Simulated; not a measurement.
## How the band gap of layered BN (flat honeycomb sheets, relaxed from a GeS-type model) moves with the method

No measured value is used here.

```tsv
level (code)	value (eV)
LDA	4.04 (indirect)
PBE	4.23 (indirect)
PBEsol	4.13 (indirect)
r²SCAN	4.78 (indirect)
HSE06	5.53 (indirect)
```

Computed values are for a static lattice.  LDA, PBE, PBEsol, r²SCAN: the gap is read on the k mesh or supercell of the run alone and can be too large. HSE06: the same holds, on a coarser k mesh (4×10×6 against 8×22×14). Values are at the PBE-D3(BJ) cell. Cutoffs and k meshes differ between the levels. The program's density-functional and Hartree–Fock values are scalar-relativistic unless marked +SOC, with PAW data made under PBE.

The start was made by putting B and N into the GeS prototype. It relaxed to flat honeycomb sheets like those of hexagonal BN, so the gaps are those of layered BN, not of a GeS-type crystal. The stacking of the sheets need not be that of the known phase, and can be a saddle point held by its symmetry.

The program is an electronic-structure code.
